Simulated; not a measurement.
Functionals compared on the (100) surface of rock-salt NbC in its 1x1 cell (cut with top plane C + Nb, bottom plane C + Nb), outermost plane spacing 2.24 Å in the ideal cut, in the program (plane waves, PAW). The structure was relaxed with PBE; the other rows are single points on it, each with its references at the same level. Cutoff 420 eV.

Slab: 12 atoms, C6Nb6, 11.2 Å thick at the start; k 12x12x1, smearing 0.1 eV, dipole-corrected; all atoms relaxed; held to the start's symmetry, so lower structures may exist; no spin, no spin-orbit, no U. These notes are the PBE run's.

| functional | surface energy (J/m²) | work function of the top face (eV) | rough cost of the single point |
|---|---|---|---|
| PBE | 1.37 | 3.71 | – |
| LDA | 1.82 | 4.08 | about 30 core-seconds (a rough figure) |
| PBEsol | … | … | around 27 core-seconds (rough) |
| RPBE | 1.15 | 3.54 | about 25 core-seconds (a rough figure) |

Problem. Complete the blanks.

Solution. 
- PBEsol, surface energy (J/m²): 1.66
- PBEsol, work function of the top face (eV): 3.82

The program is a code for electronic structure.
